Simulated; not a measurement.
System: cubic perovskite PbTiO₃ (cubic high-temperature phase). Method: r²SCAN+SOC (PAW).

Run with plane-wave cutoff 560 eV, 8×8×8 k mesh, Fermi–Dirac smearing 0.01 eV, PAW data made under PBE.

Computed points:

```json
[
 {"V (Å³/atom)": "11.450", "E − E_lowest (meV/atom)": "29.47", "P (GPa)": "13.66"},
 {"V (Å³/atom)": "11.694", "E − E_lowest (meV/atom)": "12.61", "P (GPa)": "8.60"},
 {"V (Å³/atom)": "11.938", "E − E_lowest (meV/atom)": "3.04", "P (GPa)": "4.07"},
 {"V (Å³/atom)": "12.181", "E − E_lowest (meV/atom)": "0.00", "P (GPa)": "0.00"},
 {"V (Å³/atom)": "12.425", "E − E_lowest (meV/atom)": "2.82", "P (GPa)": "-3.65"},
 {"V (Å³/atom)": "12.668", "E − E_lowest (meV/atom)": "10.89", "P (GPa)": "-6.92"},
 {"V (Å³/atom)": "12.912", "E − E_lowest (meV/atom)": "23.69", "P (GPa)": "-9.86"}
]
```

Task: Fit the third-order Birch–Murnaghan equation and give B0 and B′.

Result: V0 = 12.181 Å³/atom, B0 = 192 GPa, B′ = 4.4 (fit to the energies at full precision).

Measured, for comparison: equilibrium volume per atom 12.14 Å³/atom (0 K, cubic phase extrapolated to 0 K; as tabulated in Bilc et al. (2008), arXiv:0805.0753). Computed (rounded) less measured: equilibrium volume per atom +0.3 %.

Note: the relaxation could not lower the start's symmetry, so the cell can be a saddle point above a distorted one.

Static lattice: no zero-point or thermal effects.

The program is a code for electronic structure.
